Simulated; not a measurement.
**Fe, alloy series**

Take Fe in the bcc (W type) structure (space group Im-3m, No. 229; a = 2.7870 Å; ferromagnetic) as the base.

The other end (x = 1) is Be in the bcc (W type) structure (space group Im-3m, No. 229; a model cell, its experimental status unchecked): 7.74 Å³/atom, gap zero; this end may not be an ambient phase.

Be replaces a fraction x of Fe; each row is one arrangement (x, atoms in the cell, starting space group or random), fully relaxed.

All numbers come from PBEsol (PAW, without spin-orbit coupling).

| Be fraction x | volume per atom (Å³/atom) |
|---|---|
| 0 | 10.824 |
| 0.25 (P4/mmm, 4 atoms) | 10.092 |
| 0.25 (R-3m, 4 atoms) | 10.138 |
| 0.333 (P-3m1, 3 atoms) | 9.853 |
| 0.5 (P2_1/m, 4 atoms) | ? |
| 1 | 7.744 |

### Question
Fit V(x) = (1 − x) V(0) + x V(1) − b x(1 − x) with the ends held (b = 0 is Vegard's rule) to the rows shown and predict the withheld row.

### Answer
Least squares on the printed values gives b = -0.29 Å³/atom, against 9.284 Å³/atom from the straight line alone (largest residual 0.029 Å³/atom); this predicts 9.357 Å³/atom, and the run gives 9.139 Å³/atom, 0.218 lower. The withheld cell started on bcc sites but relaxed well away from them, to a more closely packed arrangement, so its volume is not that of a bcc alloy and the miss is not a test of the fit within one structure.

The magnetic state is the one reached from the starting moments; the real material's order can differ, and small cells can't hold many antiferromagnetic ones. Each cell is one ordered arrangement of few atoms, which overstates ordering effects compared with a random alloy. Stability against distortions was not tested. The base started in Fmmm and relaxed to Im-3m at this level. This is not the structure that Be has at room temperature and ambient pressure.
